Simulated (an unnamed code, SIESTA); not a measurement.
One structure in several programs: the (001) slab of Hf (cut from a parent of space group no. 194; 4 atoms in the cell)

Self-consistent single point.

```
Hf
1.0
    3.24250     0.00000     0.00000
   -1.62125     2.80809     0.00000
    0.00000     0.00000    19.56760
Hf
4
Direct
  0.33333   0.66667   0.30663
  0.66667   0.33333   0.43554
  0.33333   0.66667   0.56446
  0.66667   0.33333   0.69337
```

Shared settings, as the unnamed code writes them: kpoints.mp_grid.grid = 9 9 1; magnetization.spin_orbit = true; scf.occupations.method = gaussian; scf.occupations.width = 0.05 eV. Potentials and cutoffs stand in the table.

```
code                                                                                                                                                         model  largest force (eV/Å)       cutoff
------  ----------------------------------------------------------------------------------------------------------------------------------------------------------  --------------------  -----------
unnamed                                                                                                                    PBE with spin-orbit coupling, PAW files                 0.885      default
SIESTA  GGA PBE with spin-orbit coupling, numerical atomic orbitals TZP, PseudoDojo PBE fully relativistic norm-conserving potentials (rewritten from UPF to PSML)                 0.852  grid 400 Ry
```

Size of the force on each atom (eV/Å): Sizes of forces hide their directions.

```
code      Hf1    Hf2    Hf3    Hf4
------  -----  -----  -----  -----
unnamed  0.713  0.885  0.885  0.713
SIESTA  0.751  0.852  0.852  0.751
```

The spread over the programs that give each value: largest force within 0.033 eV/Å.

SIESTA uses small atom-centred bases, whose incompleteness enters pressures, forces and empty levels differently from a plane-wave cutoff.

The starting cell comes from a database of computed structures (which also holds hypothetical and non-ambient phases and stackings), without a prior relaxation at this level. The slab is cut from that crystal, and its faces are unrelaxed. Its lattice was rescaled in the plane by a random factor within 2.5 % of one.

Left out of this page: Elk (failed or unconverged).

Keys are those of the unnamed code.
